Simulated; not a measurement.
**What K on a Ce site, symmetric start does to Ce**

Start from a 12-atom supercell of Ce in the fcc (Cu type) structure (space group Fm-3m, No. 225; a = 4.664 Å) at its relaxed geometry.

Now apply this change: a neutral K on a Ce site, symmetric start, atoms relaxed at fixed cell.

Computed with DFT with r2SCAN, PAW potentials and a 500 eV plane-wave cutoff, spin-orbit coupling left out. k-mesh 6×4×6 (Γ-centred); smearing 0.05 eV (Fermi–Dirac).

The pressure goes from zero to 1.1 GPa and the energy gained by relaxation amounts to 0.02 eV. The largest displacement of a host atom from its site in the perfect cell amounts to 0.06 Å.

Final structure:

```
CELL_PARAMETERS angstrom
      0.00000     4.66389     4.66389
      4.66389    -4.66389     4.66389
      4.66389     4.66389     0.00000
ATOMIC_POSITIONS crystal
  K  0.00000 0.00000 0.00000
  Ce 0.00000 0.00000 0.50000
  Ce 0.16744 0.33625 0.16744
  Ce 0.16744 0.33625 0.66511
  Ce 0.33333 0.67387 0.33333
  Ce 0.33489 0.66375 0.83256
  Ce 0.50000 0.00000 0.00000
  Ce 0.50000 0.00000 0.50000
  Ce 0.66511 0.33625 0.16744
  Ce 0.66667 0.32613 0.66667
  Ce 0.83256 0.66375 0.33489
  Ce 0.83256 0.66375 0.83256
```

The magnetic state is the one reached from the starting moments; the real material's order can differ, and small cells can't hold many antiferromagnetic ones. The 4f electrons are in the valence with no U and their state was not checked, so volumes and moments can be off. In so small a cell the defect repeats every few ångströms: this is an ordered compound, not a dilute defect. The defect started on the symmetric site and kept its symmetry, so it may sit on a saddle. Starting moments died away, wholly or in part, for K on a Ce site and the base; another magnetic solution may exist. Spin-polarised in the final run: K on a Ce site; the other runs are not. The defect cell is spin-polarised and ends with 0.0 μB.
